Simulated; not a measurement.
## Response to strain in Ru

The parent structure is Ru in the hcp (Mg type) structure (space group P6_3/mmc, No. 194; a = 2.722 Å, c = 4.294 Å; relaxed with 0.1 eV smearing). Axes: x lies along a and z along c of the hexagonal cell.

Strains are applied to the cell and any free atomic positions relax; under biaxial strain the out-of-plane vector relaxes too; under stress the whole cell relaxes.

All numbers come from PBE/PAW, no spin-orbit coupling.

Notes on the quantities. energy relative to the base: free energy F; pressure: mean of the normal stresses, compression positive.

```tsv
variant	energy relative to the base	pressure	shortest interatomic distance
base	0 meV/atom	0.0 GPa	5.028 bohr
biaxial strain +1.24 %, plane normal [001], relaxed out of plane	–	-5.0 GPa	5.028 bohr
isotropic strain +0.77 %	+6.9 meV/atom	-6.8 GPa	5.067 bohr
uniaxial strain ε_xx = −2.50 %	+16 meV/atom	8.4 GPa	5.001 bohr
uniaxial strain ε_xx = +5.75 %	+67 meV/atom	-14.1 GPa	5.047 bohr
uniaxial stress, 5 GPa tension along x	___	–	___
```

Task: Complete the table.

Result: 
- uniaxial stress, 5 GPa tension along x, energy relative to the base: +2.4 meV/atom
- uniaxial stress, 5 GPa tension along x, shortest interatomic distance: 5.021 bohr

Stability under load was not tested beyond the relaxation. The final runs are not spin-polarised.
